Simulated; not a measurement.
Levels about the gap of amorphous Si₄₀O₂₀ (60 atoms in a cell of 1049 Å³, 2.29 g/cm³; zone centre alone, so wide bands show as single levels with stretches between that a denser mesh fills), at the geometry that PBE relaxed, where it gives 0.1 GPa on a denser mesh. The participation number counts the atoms over which a state spreads; weights are charges in smoothed Voronoi cells. The levels come from a single point, so bond lengths are those of that geometry. Method of the levels: r2SCAN, scalar-relativistic without spin-orbit coupling. Sampling: the zone centre alone; Fermi-Dirac width 0.01 eV; collinear spin, started from moments on atoms (the moments died out). With two Si atoms to each O, many Si-Si bonds remain, and these hold most of the electrons that the usual formal charges leave over. The level spacing at the Fermi energy is a value of this cell at the zone centre alone, and a denser mesh may narrow it.

It comes from a melt-quench run on a machine-learned potential (CHGNet), relaxed afterwards by DFT. O atoms were pushed apart under 1.9 Å during the dynamics, to hinder bonds among them. The hot cell started wider than the set density and was brought back towards it in steps. It is the lowest in DFT energy of 2 quenches. It is a model cell: composition and starting density were chosen by hand, and all elements were melted together. No dispersion term was used. Its density started from a set value of 2.20 and ended at 2.29 g/cm³. Cooling (nominally 150 K/ps over its main leg) ran many orders faster than in experiment, which tends to leave more defects and strain. One small periodic cell is one sample of the glass; other quenches scatter about these values. Volume and shape were free in the relaxation. On a 2×2×2 Γ-centred mesh force components of up to 0.36 eV/Å stay, since the relaxation ran on the zone centre alone.

| E - E(highest filled), eV | filling | spin | participation number | largest on | weight Si | weight O |
|---|---|---|---|---|---|---|
| -0.58 | filled | dn | 29.6 | Si, 4 neighbours | 0.89 | 0.11 |
| -0.44 | filled | up | 29.6 | Si, 4 neighbours | 0.88 | 0.12 |
| -0.44 | filled | dn | 29.6 | Si, 4 neighbours | 0.88 | 0.12 |
| -0.20 | filled | up | 20.3 | Si, 4 neighbours | 0.93 | 0.07 |
| -0.20 | filled | dn | 20.3 | Si, 4 neighbours | 0.93 | 0.07 |
| 0.00 | filled | up | 22.9 | Si, 4 neighbours | 0.93 | 0.07 |
| 0.00 | filled | dn | 22.9 | Si, 4 neighbours | 0.93 | 0.07 |
| 0.80 | empty | up | 14.4 | Si, 3 neighbours | 0.93 | 0.07 |
| 0.80 | empty | dn | 14.4 | Si, 3 neighbours | 0.93 | 0.07 |
| 1.18 | empty | up | 27.3 | Si, 5 neighbours | 0.91 | 0.09 |
| 1.18 | empty | dn | 27.3 | Si, 5 neighbours | 0.91 | 0.09 |
| 1.28 | empty | up | 24.1 | Si, 4 neighbours | 0.89 | 0.11 |
| 1.28 | empty | dn | 24.1 | Si, 4 neighbours | 0.89 | 0.11 |
| 1.63 | empty | up | 27.2 | Si, 2 neighbours | 0.93 | 0.07 |

Most localised among these is the empty level at +0.80 eV, on a Si atom, which has 3 neighbours (Si 2.31 Å, Si 2.32 Å, Si 2.34 Å).
